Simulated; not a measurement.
## PtSe2: element substitutions

The reference is PtSe2 in the CdI2 type structure (space group P-3m1, No. 164; relaxed a = 3.739 Å, c = 4.630 Å; the measured c is clearly longer).

Each row replaces one element on all its sites; cell and atoms are relaxed.

Calculations: PBEsol-D3(BJ), no spin-orbit coupling.

Candidates:
(a) Se → W
(b) Pt → Re
(c) Se → C

Base values:

```
Quantity            Value
---------------  --------
Volume per atom  18.68 Å³
```

**Question.** Order them by volume per atom, lowest first.

**Answer.** (c) Se → C (12.06 Å³), (a) Se → W (15.09 Å³), (b) Pt → Re (18.12 Å³)

Swap products start from the parent's structure and symmetry; they can be hypothetical, and stability was not tested. Two left the CdI2 type on relaxing: with C, flat carbon honeycomb layers form between the Pt layers (P6/mmm), and with W, the atoms form close-packed metal layers. ReSe2 was held in the undistorted trigonal structure, whereas the real compound is distorted. A cell with an odd electron count was run without spin polarisation.
